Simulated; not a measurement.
A self-consistent single point of BaCuSb (P3m1, 6 atoms in the cell) with the unnamed code

Method: LDA (PW92), default PAW files made with PBE (plane waves; the unnamed code).

Input:

Unnamed-code input:
```yaml
crystal:
  lattice:
    - [4.577109, 0.000000, 0.000000]
    - [-2.288555, 3.963893, 0.000000]
    - [0.000000, 0.000000, 9.581760]
  atoms:
    - { symbol: Ba, position_ang: [0.000000, 0.000000, 4.840878] }
    - { symbol: Ba, position_ang: [0.000000, 0.000000, 0.000000] }
    - { symbol: Cu, position_ang: [2.288557, 1.321296, 7.186320] }
    - { symbol: Cu, position_ang: [-0.000003, 2.642597, 2.395440] }
    - { symbol: Sb, position_ang: [-0.000003, 2.642597, 7.186320] }
    - { symbol: Sb, position_ang: [2.288557, 1.321296, 2.395440] }
basis:
  ecutwfc: 420.0 eV
kpoints:
  mp_grid: { grid: [5, 5, 2] }
hamiltonian:
  xc: lda
  pseudopotentials: { kind: paw }
scf:
  occupations: { method: gaussian, width: 0.1 eV }
output:
  forces: true
  eigenvalues: true
  stress: true
```

Output, abridged:

```
WARN the atoms were moved onto the symmetric positions of the space group found under crystal.symmetry.tolerance 1.0e-5 (fractional …
WARN dft: RAYON_NUM_THREADS=1 ignored (pool sized by the plan → 1); use --threads N
Pseudopotentials: kind: paw
Pseudopotential: Ba, paw, valence charge 10
Pseudopotential: Cu, paw, valence charge 19
Pseudopotential: Sb, paw, valence charge 15
Crystal: 6 atoms, lattice volume = 173.844 Å³
Basis set: ecut = 420 eV, 3423 PW (Γ)
Bands: 53, of which v1, the nominal top of the filled ones, is band 44 counted from 1 (43 counted from 0)
Symmetry: 6 space group operations
Space group: P3m1 (ITA 156), of the structure as read, at distance tolerance 5.6e-5 Å
k-points: 10 of 50 (time reversal used)
PAW frozen core: Ba, regenerated for the run's functional, and the local potential with it
PAW frozen core: Cu, regenerated for the run's functional, and the local potential with it
PAW frozen core: Sb, regenerated for the run's functional, and the local potential with it
Initial density: superposition of atomic densities (neutral atoms: chi_scale 0, normalization atom), corrected by the library's trained network
Initial wavefunctions: pseudopotential atomic-orbital guess
Eigensolver: davidson
Functional: x = slater, c = lda
SCF iter   1: F=—  HF=-37346.364685 eV  |F-HF|=—  |Δ(HF+E_count)|=         —  Δρ=7.35e-3  dr2=3.99e-2  ethr=1.77e-3  ⟨swp⟩=9.6  Hψ=2601  notcnv=0  defer=2
all-band conjugate gradients solve this SCF's bands
preconditioner: auto → Resta (q_TF=auto, 2.436 Å⁻¹)
SCF iter   2: F=—  HF=-37346.355504 eV  |F-HF|=—  |Δ(HF+E_count)|=   9.18e-3  Δρ=2.58e-3  dr2=1.06e-2  ethr=4.53e-5  ⟨swp⟩=2.1  Hψ=1075  notcnv=0  defer=4
SCF iter   3: F=—  HF=-37346.353599 eV  |F-HF|=—  |Δ(HF+E_count)|=   1.90e-3  Δρ=1.59e-3  dr2=2.89e-3  ethr=1.21e-5  ⟨swp⟩=2.0  Hψ=762  notcnv=0  defer=4
SCF iter   4: F=—  HF=-37346.352831 eV  |F-HF|=—  |Δ(HF+E_count)|=   7.69e-4  Δρ=2.22e-4  dr2=1.71e-4  ethr=3.28e-6  ⟨swp⟩=2.0  Hψ=946  notcnv=0  defer=4
SCF iter   5: F=—  HF=-37346.352794 eV  |F-HF|=—  |Δ(HF+E_count)|=   3.64e-5  Δρ=7.21e-5  dr2=1.37e-5  ethr=1.95e-7  ⟨swp⟩=2.2  Hψ=775  notcnv=0  defer=4
SCF iter   6: F=—  HF=-37346.352958 eV  |F-HF|=—  |Δ(HF+E_count)|=   1.64e-4  Δρ=3.51e-5  dr2=1.38e-6  ethr=1.55e-8  ⟨swp⟩=2.0  Hψ=940  notcnv=0  defer=4
SCF iter   7: F=—  HF=-37346.352958 eV  |F-HF|=—  |Δ(HF+E_count)|=   3.60e-8  Δρ=3.13e-5  dr2=9.84e-7  ethr=1.57e-9  ⟨swp⟩=2.1  Hψ=946  notcnv=0  defer=4
SCF iter   8: F=-37346.352958 eV  HF=-37346.352958 eV  |F-HF|=9.60e-8  |Δ(HF+E_count)|=   2.26e-7  Δρ=8.26e-6  dr2=7.78e-8  ethr=1.14e-10  ⟨swp⟩=11.0  Hψ=3024  notcnv=0
SCF 1 converged in 8 iterations: F = -37346.352958 eV  dr2 = 7.78e-8
SCF converged after 8 iterations
Free energy (F): -37346.352958 eV
Harris-Foulkes:  -37346.352958 eV  (|F-HF|=9.60e-8)
Internal energy: -37346.344443 eV  (E = F + TS)
E sigma→0 (E₀):  -37346.348701 eV
Entropy (-TS):   -0.008515 eV (-1.419 meV/atom)
Fermi energy:    9.904492 eV
--- Per-component energies (eV) ---
  E_band       = -1382.848091
  E_kinetic    = 1358.517267
  E_local      = -16159.125837  (includes V_loc(G=0)·N_el)
  E_nonlocal   = 1652.096774
  E_hartree    = 7228.388450
  E_xc         = -786.985284
  E_vxc        = -696.671119  (∫ρ·V_xc dr)
  E_paw        = -22167.170184  (= ΣΔE_a)
  E_vpaw       = -1994.445841  (= ΣTr[D̂ρ^β])
  E_aug_tail   = 0.000411  (compensation charges beyond the density's cutoff)
  E_ewald      = -8474.648038
  E_core_change = 2.581998  (= ΣΔE_core)
  E_smearing   = -0.008515  (= −TS)
  E_closure    = 0.000000  (closes the sum)
  Σ components = -37346.352958   (vs F -37346.352958, Δ=0.00e0)
--- Forces (eV/Å), atoms counted from 1 ---
  atom   1  Ba     0.00000000     0.00000000    -0.19445648
  atom   2  Ba    -0.00000000    -0.00000000     0.07562422
  atom   3  Cu    -0.00000000     0.00000000     0.01693558
  atom   4  Cu     0.00000000     0.00000000     0.01387858
  atom   5  Sb     0.00000000     0.00000000     0.04681639
  atom   6  Sb     0.00000000    -0.00000000     0.04120563
  max |Σ_I F_I| component: 3.92e-6 eV/Å
--- Stress (GPa, compression-positive) ---
       -3.634716      -0.000000       0.000000
       -0.000000      -3.634716       0.000000
        0.000000       0.000000      -2.853808
  P = ⅓ Tr σ = -3.3744 GPa (-33.744 kbar)
  The stress holds the Pulay correction. Without it, at fixed plane waves, as pw.x and ABINIT print it: P = -3.4008 GPa
--- Band table (eV; the first three rows and the last of 10) ---
  k-point 0: bands = ["-102.0708", "-101.9733", "-59.9119", "-59.8894", "-59.8894", "-59.8134", "-59.7921", "-59.7921", "-18.5429", "-18.5429", "-18.5125", "-18.5125", "-18.5074", "-18.4711", "-18.4711", "-18.4444", "-18.4444", "-18.4417", [...]
  k-point 1: bands = ["-102.0708", "-101.9733", "-59.9119", "-59.8894", "-59.8894", "-59.8134", "-59.7921", "-59.7921", "-18.5429", "-18.5429", "-18.5125", "-18.5125", "-18.5074", "-18.4711", "-18.4711", "-18.4444", "-18.4444", "-18.4417", [...]
  k-point 2: bands = ["-102.0708", "-101.9733", "-59.9119", "-59.8894", "-59.8894", "-59.8134", "-59.7921", "-59.7921", "-18.5444", "-18.5422", "-18.5167", "-18.5126", "-18.5065", "-18.4726", "-18.4704", "-18.4487", "-18.4445", "-18.4407", [...]
  k-point 9: bands = ["-102.0708", "-101.9732", "-59.9119", "-59.8894", "-59.8894", "-59.8134", "-59.7921", "-59.7921", "-18.5464", "-18.5418", "-18.5245", "-18.5131", "-18.5047", "-18.4737", "-18.4700", "-18.4565", "-18.4449", "-18.4387", [...]
```

The run converged in 8 iterations.

The starting cell comes from a database of computed structures (which also holds hypothetical and non-ambient phases and stackings), without a prior relaxation at this level. Its lattice was rescaled by up to half a per cent. One atom was moved a little off its site on purpose. Spin-orbit coupling is off. Spin polarisation is off. With a pressure of about -3 GPa the cell is away from its equilibrium volume at this level. The unnamed code's pressure includes its estimate of the finite-basis (Pulay) stress. The run gives no clean gap (levels at the Fermi energy touch, overlap or are partly filled at this smearing), which alone does not show that the compound is a metal.
